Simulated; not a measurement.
Start from GaP in the zinc blende structure (space group F-43m, No. 216; a = 5.506 Å). Axes: x, y, z lie along the cube axes.

Computed with PBE/PAW, no spin-orbit coupling.

For the base:

| Quantity | Result |
|---|---|
| Electron mass | 0.10 mₑ (at Γ) |
| Gap character | direct at Γ |
| Valence-band top at Γ | 0.00, 0.00, 0.00 eV |

Perturbation: tensile biaxial strain of 2.08 % in the plane normal to [111], as in epitaxy on a mismatched substrate; the out-of-plane cell vector and the atoms relax.

Q: What does the calculation give for the energy relative to the base after the change?

A: The energy rises by 9.8 meV/atom.

Q: How does this affect the electron mass?

A: The electron mass changes from 0.10 mₑ (at Γ) to 1.7 mₑ along k, 0.13 mₑ across (at L).

Q: What happens to the gap character?

A: The gap character changes from direct at Γ to indirect, Γ → T.

Q: How does this affect the ratio −ε⊥/ε∥?

A: The ratio −ε⊥/ε∥ is 0.40.

Q: Estimate the effect on the valence-band top at Γ.

A: The valence-band top at Γ (three highest levels, from the VBM) becomes 0.00, -0.17, -0.17 eV (base: 0.00, 0.00, 0.00 eV).

Masses are band curvatures over ±0.01 Å⁻¹ around the edge. Along k means along the line from Γ to the band edge. Whether these cells are dynamically stable was not tested. The real GaP has an indirect gap at ambient pressure; PBE orders its close-lying valleys differently. k-point labels follow each cell's own Brillouin zone.
